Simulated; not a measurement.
## A computed series for LiTaS2: pressure series

The parent structure is LiTaS₂ (space group P6_3/mmc, No. 194; a = 3.357 Å, c = 12.960 Å; a cell from a computed database, its experimental status unchecked).

Cell and atoms are relaxed at each pressure.

Calculations: PBE (plane waves to 420 eV, PAW, no SOC), earlier PAW set.

```json
[
 {"pressure (GPa)": "-2", "volume per atom (Å³/atom)": "16.213"},
 {"pressure (GPa)": "-1", "volume per atom (Å³/atom)": "?"},
 {"pressure (GPa)": "0", "volume per atom (Å³/atom)": "15.809"},
 {"pressure (GPa)": "0.9", "volume per atom (Å³/atom)": "15.645"},
 {"pressure (GPa)": "2.1", "volume per atom (Å³/atom)": "15.440"},
 {"pressure (GPa)": "4.5", "volume per atom (Å³/atom)": "15.070"},
 {"pressure (GPa)": "15", "volume per atom (Å³/atom)": "13.858"},
 {"pressure (GPa)": "22.5", "volume per atom (Å³/atom)": "13.232"},
 {"pressure (GPa)": "30", "volume per atom (Å³/atom)": "12.723"}
]
```

Fit the third-order Birch–Murnaghan form P(V) = (3B₀/2)[(V₀/V)^(7/3) − (V₀/V)^(5/3)]·[1 + (3/4)(B₀′ − 4)((V₀/V)^(2/3) − 1)] (squares taken in P) to the rows shown and predict the withheld row.

Least squares on the printed values gives V₀ = 15.809 Å³/atom, B₀ = 84.6 GPa, B₀′ = 4.5; this predicts 16.003 Å³/atom, and the run gives 16.004 Å³/atom, in agreement.

Load acts through the strain it causes; cell and atoms are relaxed under it. No phonon test of stability was made. No other phases were tried under pressure.

The program is a quantum-chemistry and plane-wave code.
